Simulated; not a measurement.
Response to strain in PbF2

Consider PbF₂ in the fluorite structure (space group Fm-3m, No. 225; a = 6.001 Å). Axes: x, y, z lie along the cube axes.

Strains are applied to the cell and any free atomic positions relax; under biaxial strain the out-of-plane vector relaxes too.

Level of theory: PBE (PAW; 420 eV plane waves; spin-orbit coupling left out).

Notes on the quantities. in-plane stress: mean in-plane stress (compression positive).

```tsv
change	gap character	out-of-plane strain	electron mass	band gap	in-plane stress
base	–	–	2.5 mₑ along k, 0.51 mₑ across (at X)	4.42 eV	–
biaxial strain −2.50 %, plane normal [111], relaxed out of plane	indirect, H₂ → F	+3.00 %	2.6 mₑ along k, 0.50 mₑ across (at X)	4.41 eV	+2.3 GPa
biaxial strain −2.08 %, plane normal [111], relaxed out of plane	indirect, H₂ → F	+2.47 %	2.5 mₑ along k, 0.50 mₑ across (at X)	4.41 eV	+1.9 GPa
biaxial strain −1.25 %, plane normal [111], relaxed out of plane	indirect, H₂ → F	+1.46 %	2.5 mₑ along k, 0.50 mₑ across (at X)	4.42 eV	+1.1 GPa
biaxial strain −0.83 %, plane normal [111], relaxed out of plane	indirect, H₀ → F	+0.95 %	2.5 mₑ along k, 0.50 mₑ across (at X)	4.42 eV	+0.7 GPa
biaxial strain −0.42 %, plane normal [111], relaxed out of plane	indirect, H₂ → F	+0.48 %	2.5 mₑ along k, 0.50 mₑ across (at X)	4.42 eV	+0.4 GPa
biaxial strain +0.83 %, plane normal [111], relaxed out of plane	indirect, T → F	-0.92 %	2.4 mₑ along k, 0.51 mₑ across (at X)	4.42 eV	-0.7 GPa
biaxial strain +1.25 %, plane normal [111], relaxed out of plane	indirect, T → F	-1.37 %	2.4 mₑ along k, 0.51 mₑ across (at X)	4.42 eV	-1.0 GPa
biaxial strain +1.67 %, plane normal [111], relaxed out of plane	indirect, T → F	-1.84 %	2.3 mₑ along k, 0.51 mₑ across (at X)	4.41 eV	-1.4 GPa
biaxial strain +2.08 %, plane normal [111], relaxed out of plane	indirect, T → F	-2.27 %	2.3 mₑ along k, 0.51 mₑ across (at X)	4.41 eV	-1.7 GPa
```

With Pb present, leaving out spin-orbit coupling can change the band edges. Effective masses come from finite differences of ±0.01 Å⁻¹. Along k means along the line from Γ to the band edge. Whether these cells are dynamically stable was not tested. k-point labels follow each cell's own Brillouin zone.
